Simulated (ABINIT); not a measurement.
ABINIT 10.0.3, DFT, PBE, plane waves, JTH v2.0 PBE PAW: ZnRh (from the phase in space group 221, mp-6938), 2 atoms. Basis and mesh were picked for this test and aren't claimed converged.

* **cell**: 2.99, 2.99, 2.99 Å; 90, 90, 90°
* **task**: scf
* **ecut**: 22 Ha
* **pawecutdg**: 44 Ha
* **nband**: 24
* **k mesh (ngkpt)**: 8×8×8
* **shiftk**: 0×0×0
* **nstep**: 100
* **tolvrs**: 1e-09
* **occopt**: 3
* **tsmear**: 0.005 Ha
* **prtwf**: 0
* **prtden**: 0
* **iscf**: 17 (default)
* **npulayit**: 7 (default)
* **diemix**: 0.7 (default)
* **diemac**: 1e+06 (default)
* **dielng**: 1.07748 (default)
* **kptopt**: 1 (default)
* **k-points after symmetry**: 35
* **bands**: 24
* **symmetry operations**: 48

Settings of this run: paral_kgb = 0, wfoptalg = 10, rmm_diis = 1, nline = 4, nbdbuf = 0; 2 ranks.

```tsv
iteration	deltaE (Ha)	residm	nres2
1	-1.692E+02	3.899E+01	3.161E+01
2	-7.682E+00	3.040E+00	5.093E+02
3	9.885E-01	2.034E+00	3.525E+01
4	2.078E-02	7.883E-01	1.596E+01
5	5.267E-02	2.222E+00	3.778E+00
6	1.352E-02	7.243E+00	1.808E+00
7	9.536E-03	1.230E+01	2.130E-01
8	7.495E-04	2.984E+01	2.999E-02
9	-4.036E-04	4.038E+01	6.757E-02
10	3.761E-04	3.995E+01	6.607E-03
11	-2.215E-04	3.388E+01	2.505E-03
12	9.427E-05	3.391E+01	2.822E-03
13	2.941E-04	3.142E+01	3.579E-03
14	6.601E-04	2.598E+01	4.442E-03
…	…	…	…
51	-1.360E-02	1.200E+01	5.516E-02
52	-1.105E-02	1.210E+01	2.015E-02
53	-2.452E-03	1.210E+01	2.000E-02
54	9.810E-03	1.455E+01	9.679E-02
55	6.075E-03	1.181E+01	2.183E-01
56	7.539E-03	1.832E+01	2.210E-01
57	8.401E-03	3.095E+01	1.344E-01
58	3.881E-03	2.596E+01	2.744E-01
…	…	…	…
93	-1.667E-04	1.944E+01	1.354E-04
94	-1.680E-04	1.987E+01	1.633E-04
95	-1.681E-04	2.030E+01	4.327E-04
96	-1.619E-04	2.073E+01	3.420E-04
97	-1.546E-04	2.116E+01	3.181E-04
98	-1.404E-04	2.160E+01	3.323E-04
99	-1.371E-04	2.204E+01	3.447E-04
100	-1.264E-04	2.250E+01	4.939E-04
```

It was not converged within nstep = 100 iterations.

**Question.** What should be changed so that self-consistency is reached?

**Answer.** This is not unique; one that fits is rmm_diis = 0 (default) (23 SCF iterations), all else kept. With more settings changed, the fewest of all runs of this system: paral_kgb = 1, np_spkpt = 2, npband = 1, npfft = 1, bandpp = 24, wfoptalg = 114, rmm_diis = 0 (default) (9). Counts are of single runs.
